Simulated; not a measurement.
A structure of Ti-slab on hBN (a run towards one local minimum of the spacing) (layers strained to one cell) off equilibrium:

```yaml
crystal:
  lattice:
    - [7.52646, 0.00000, 0.00000]
    - [-3.76323, 6.51810, 0.00000]
    - [0.00000, 0.00000, 28.00000]
  atoms:
    - { symbol: B, position: [0.11111, 0.22222, 0.33929] }
    - { symbol: B, position: [0.11111, 0.55556, 0.33929] }
    - { symbol: B, position: [0.11111, 0.88889, 0.33929] }
    - { symbol: B, position: [0.44444, 0.22222, 0.33929] }
    - { symbol: B, position: [0.44444, 0.55556, 0.33929] }
    - { symbol: B, position: [0.44444, 0.88889, 0.33929] }
    - { symbol: B, position: [0.77778, 0.22222, 0.33929] }
    - { symbol: B, position: [0.77778, 0.55556, 0.33929] }
    - { symbol: B, position: [0.77778, 0.88889, 0.33929] }
    - { symbol: N, position: [0.22222, 0.11111, 0.33929] }
    - { symbol: N, position: [0.22222, 0.44444, 0.33929] }
    - { symbol: N, position: [0.22222, 0.77778, 0.33929] }
    - { symbol: N, position: [0.55556, 0.11111, 0.33929] }
    - { symbol: N, position: [0.55556, 0.44444, 0.33929] }
    - { symbol: N, position: [0.55556, 0.77778, 0.33929] }
    - { symbol: N, position: [0.88889, 0.11111, 0.33929] }
    - { symbol: N, position: [0.88889, 0.44444, 0.33929] }
    - { symbol: N, position: [0.88889, 0.77778, 0.33929] }
    - { symbol: Ti, position: [0.00000, 0.00000, 0.41429] }
    - { symbol: Ti, position: [0.14286, 0.42857, 0.41429] }
    - { symbol: Ti, position: [0.28571, 0.85714, 0.41429] }
    - { symbol: Ti, position: [0.42857, 0.28571, 0.41429] }
    - { symbol: Ti, position: [0.57143, 0.71429, 0.41429] }
    - { symbol: Ti, position: [0.71429, 0.14286, 0.41429] }
    - { symbol: Ti, position: [0.85714, 0.57143, 0.41429] }
    - { symbol: Ti, position: [0.95238, 0.19048, 0.49643] }
    - { symbol: Ti, position: [0.09524, 0.61905, 0.49643] }
    - { symbol: Ti, position: [0.23810, 0.04762, 0.49643] }
    - { symbol: Ti, position: [0.38095, 0.47619, 0.49643] }
    - { symbol: Ti, position: [0.52381, 0.90476, 0.49643] }
    - { symbol: Ti, position: [0.66667, 0.33333, 0.49643] }
    - { symbol: Ti, position: [0.80952, 0.76190, 0.49643] }
    - { symbol: Ti, position: [0.00000, 0.00000, 0.57857] }
    - { symbol: Ti, position: [0.14286, 0.42857, 0.57857] }
    - { symbol: Ti, position: [0.28571, 0.85714, 0.57857] }
    - { symbol: Ti, position: [0.42857, 0.28571, 0.57857] }
    - { symbol: Ti, position: [0.57143, 0.71429, 0.57857] }
    - { symbol: Ti, position: [0.71429, 0.14286, 0.57857] }
    - { symbol: Ti, position: [0.85714, 0.57143, 0.57857] }
    - { symbol: Ti, position: [0.95238, 0.19048, 0.66071] }
    - { symbol: Ti, position: [0.09524, 0.61905, 0.66071] }
    - { symbol: Ti, position: [0.23810, 0.04762, 0.66071] }
    - { symbol: Ti, position: [0.38095, 0.47619, 0.66071] }
    - { symbol: Ti, position: [0.52381, 0.90476, 0.66071] }
    - { symbol: Ti, position: [0.66667, 0.33333, 0.66071] }
    - { symbol: Ti, position: [0.80952, 0.76190, 0.66071] }
```

Method: PBE+D3(BJ) (plane waves to 420 eV, PAW). Spin–orbit coupling is left out; the runs are not spin-polarised. Its k-point mesh 5×5×1, Fermi–Dirac width 0.05 eV. A dipole correction is on.

### Question
What forces act on the atoms (eV/Å, in the order given)?

### Answer
| atom | Fx | Fy | Fz |
|---|---|---|---|
| B1 | 0.160 | 0.579 | 0.978 |
| B2 | 0.151 | 0.337 | 0.697 |
| B3 | 0.421 | -0.428 | 0.978 |
| B4 | 0.307 | 0.236 | -1.240 |
| B5 | -0.367 | -0.037 | 0.697 |
| B6 | 0.216 | -0.299 | 0.697 |
| B7 | -0.358 | 0.148 | -1.240 |
| B8 | 0.051 | -0.384 | -1.240 |
| B9 | -0.582 | -0.151 | 0.978 |
| N10 | 0.061 | 0.239 | -0.392 |
| N11 | -1.042 | -0.167 | -1.696 |
| N12 | 0.376 | 0.986 | -1.696 |
| N13 | 0.730 | 0.291 | -0.582 |
| N14 | -0.113 | -0.778 | -0.582 |
| N15 | 0.666 | -0.819 | -1.696 |
| N16 | -0.238 | -0.067 | -0.392 |
| N17 | -0.617 | 0.487 | -0.582 |
| N18 | 0.176 | -0.173 | -0.392 |
| Ti19 | 0.000 | 0.000 | -0.178 |
| Ti20 | 0.736 | 0.240 | 1.216 |
| Ti21 | -0.160 | -0.757 | 1.216 |
| Ti22 | -0.754 | 0.754 | 0.808 |
| Ti23 | -0.576 | 0.517 | 1.216 |
| Ti24 | -0.276 | -1.030 | 0.808 |
| Ti25 | 1.030 | 0.276 | 0.808 |
| Ti26 | 0.110 | -0.187 | 0.030 |
| Ti27 | -0.126 | 0.028 | -0.086 |
| Ti28 | -0.217 | -0.002 | 0.030 |
| Ti29 | 0.039 | -0.123 | -0.086 |
| Ti30 | 0.087 | 0.095 | -0.086 |
| Ti31 | 0.000 | 0.000 | -0.157 |
| Ti32 | 0.106 | 0.189 | 0.030 |
| Ti33 | 0.000 | 0.000 | 0.449 |
| Ti34 | -0.003 | -0.031 | 0.481 |
| Ti35 | -0.025 | 0.018 | 0.481 |
| Ti36 | -0.015 | -0.011 | 0.419 |
| Ti37 | 0.028 | 0.013 | 0.481 |
| Ti38 | 0.017 | -0.008 | 0.419 |
| Ti39 | -0.002 | 0.018 | 0.419 |
| Ti40 | -0.014 | 0.013 | -0.293 |
| Ti41 | 0.000 | -0.005 | -0.297 |
| Ti42 | 0.018 | 0.006 | -0.293 |
| Ti43 | 0.004 | 0.002 | -0.297 |
| Ti44 | -0.004 | 0.003 | -0.297 |
| Ti45 | 0.000 | 0.000 | -0.245 |
| Ti46 | -0.004 | -0.019 | -0.293 |
